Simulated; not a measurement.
We consider rutile VO₂ (high-temperature phase), described by r²SCAN (PAW).

Numerical settings: plane-wave cutoff 500 eV, 10×10×14 k mesh (along the axes of the cell as run), Fermi–Dirac smearing 0.05 eV, ferromagnetic start, spin-polarised with parallel moments, scalar-relativistic PAW data made under PBE.

Computed at the level's own relaxed cell.

**Question.** Estimate the volume per atom, lattice parameter a and lattice parameter c that the calculation returns.

**Answer.** 
volume per atom: 9.72 Å³/atom
lattice parameter a: 4.540 Å
lattice parameter c: 2.830 Å

Note: symmetry holds this phase in the static calculation, where it need not be a minimum; the magnetic order was assumed, not searched for or taken from measurement; the relaxation could not lower the start's symmetry, so the cell can be a saddle point above a distorted one.

The computed numbers hold no vibrational or temperature effects.

It cost very roughly 9 core-minutes of CPU time.

The program is an electronic-structure code.
